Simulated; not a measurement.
The parent structure is Li2S in the anti-fluorite structure (space group Fm-3m, No. 225; a = 5.6549 Å). Axes: x, y, z lie along the cube axes.

Calculations: unnamed code, PBEsol, PAW, cutoff 420 eV, without spin-orbit coupling.

For the base:

- Smallest direct gap = 4.21 eV
- Shortest interatomic distance = 2.449 Å

The change: a pure shear with ε_xy = ε_yx = 0.0143; the atoms relax in the strained cell.

Q: What does the calculation give for the smallest direct gap, stress and shortest interatomic distance after the change?

A: The smallest direct gap falls by 0.07 eV, from 4.21 eV to 4.14 eV; the stress (xx, yy, zz, yz, xz, xy; compression positive) comes out as (0.03, 0.03, 0.03, 0.00, 0.00, -0.98) GPa; the shortest interatomic distance falls by 0.0174 Å, from 2.449 Å to 2.431 Å.

No phonon test of stability was made.
